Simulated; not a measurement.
A structure of Li(Nb,Ta)O3 alloy cell Li8NbTa7O24 (LiNbO3 type start) off equilibrium:

```yaml
crystal:
  lattice:
    - [0.00000, -6.01147, -4.67333]
    - [-5.20608, 3.00573, -4.67333]
    - [5.20608, 3.00573, -4.67333]
  atoms:
    - { symbol: Li, position: [0.77892, 0.77807, 0.27943] }
    - { symbol: Li, position: [0.77943, 0.27892, 0.77808] }
    - { symbol: Li, position: [0.28022, 0.78022, 0.78022] }
    - { symbol: Li, position: [0.27808, 0.27943, 0.27892] }
    - { symbol: Li, position: [0.27888, 0.27935, 0.77814] }
    - { symbol: Li, position: [0.27814, 0.77888, 0.27935] }
    - { symbol: Li, position: [0.77715, 0.27715, 0.27715] }
    - { symbol: Li, position: [0.77935, 0.77814, 0.77888] }
    - { symbol: Ta, position: [0.49430, 0.49789, 0.99516] }
    - { symbol: Ta, position: [0.49516, 0.99430, 0.49789] }
    - { symbol: Ta, position: [0.99475, 0.49475, 0.49475] }
    - { symbol: Ta, position: [0.99789, 0.99516, 0.99430] }
    - { symbol: Ta, position: [0.99452, 0.99487, 0.49496] }
    - { symbol: Ta, position: [0.99496, 0.49452, 0.99486] }
    - { symbol: Nb, position: [0.49834, 0.99834, 0.99834] }
    - { symbol: Ta, position: [0.49487, 0.49496, 0.49451] }
    - { symbol: O, position: [0.73600, 0.03724, 0.41873] }
    - { symbol: O, position: [0.73594, 0.53907, 0.91995] }
    - { symbol: O, position: [0.23529, 0.03940, 0.91603] }
    - { symbol: O, position: [0.23604, 0.53671, 0.41944] }
    - { symbol: O, position: [0.91944, 0.73604, 0.53671] }
    - { symbol: O, position: [0.91873, 0.23600, 0.03724] }
    - { symbol: O, position: [0.41603, 0.73529, 0.03939] }
    - { symbol: O, position: [0.41995, 0.23594, 0.53907] }
    - { symbol: O, position: [0.03907, 0.91995, 0.23594] }
    - { symbol: O, position: [0.03670, 0.41944, 0.73604] }
    - { symbol: O, position: [0.53939, 0.91603, 0.73529] }
    - { symbol: O, position: [0.53724, 0.41873, 0.23600] }
    - { symbol: O, position: [0.03722, 0.23594, 0.41973] }
    - { symbol: O, position: [0.03778, 0.73593, 0.91974] }
    - { symbol: O, position: [0.53965, 0.23695, 0.91792] }
    - { symbol: O, position: [0.53668, 0.73622, 0.41827] }
    - { symbol: O, position: [0.23593, 0.91974, 0.53777] }
    - { symbol: O, position: [0.23622, 0.41827, 0.03668] }
    - { symbol: O, position: [0.73695, 0.91792, 0.03965] }
    - { symbol: O, position: [0.73594, 0.41973, 0.53722] }
    - { symbol: O, position: [0.91827, 0.03668, 0.73622] }
    - { symbol: O, position: [0.91973, 0.53722, 0.23594] }
    - { symbol: O, position: [0.41792, 0.03965, 0.23695] }
    - { symbol: O, position: [0.41974, 0.53777, 0.73593] }
```

The numbers are results of PBE (plane waves to 420 eV, PAW), not measurements. Scalar-relativistic, without spin–orbit coupling; the runs are not spin-polarised. Its k-point mesh 3×3×3, Fermi–Dirac width 0.01 eV.

**Question.** What forces act on the atoms (eV/Å, in the order given), and what is the pressure?

**Answer.** 
```csv
atom,Fx,Fy,Fz
Li1,0.016,0.004,0.003
Li2,-0.004,-0.016,0.003
Li3,0.000,0.000,-0.005
Li4,-0.012,0.012,0.003
Li5,0.011,0.007,0.012
Li6,0.001,-0.013,0.012
Li7,0.000,0.000,-0.015
Li8,-0.012,0.006,0.012
Ta9,-0.013,0.057,-0.127
Ta10,0.056,-0.017,-0.127
Ta11,0.000,0.000,-0.079
Ta12,-0.043,-0.040,-0.127
Ta13,0.004,0.007,-0.132
Ta14,0.004,-0.007,-0.132
Nb15,0.000,0.000,-0.187
Ta16,-0.008,0.000,-0.132
O17,-0.024,0.126,0.055
O18,-0.006,0.125,0.059
O19,0.085,-0.050,-0.116
O20,-0.027,0.100,0.033
O21,0.100,-0.026,0.033
O22,0.121,-0.042,0.055
O23,-0.086,-0.049,-0.116
O24,0.111,-0.058,0.059
O25,-0.105,-0.067,0.059
O26,-0.073,-0.073,0.033
O27,0.000,0.099,-0.116
O28,-0.097,-0.084,0.055
O29,0.072,-0.074,0.028
O30,0.060,-0.054,0.021
O31,0.456,-0.138,0.234
O32,0.062,-0.058,0.025
O33,0.017,0.079,0.021
O34,0.019,0.083,0.025
O35,-0.108,0.464,0.234
O36,0.028,0.099,0.028
O37,-0.081,-0.024,0.025
O38,-0.100,-0.026,0.028
O39,-0.348,-0.326,0.234
O40,-0.077,-0.025,0.021
```

Pressure: -1.77 GPa.
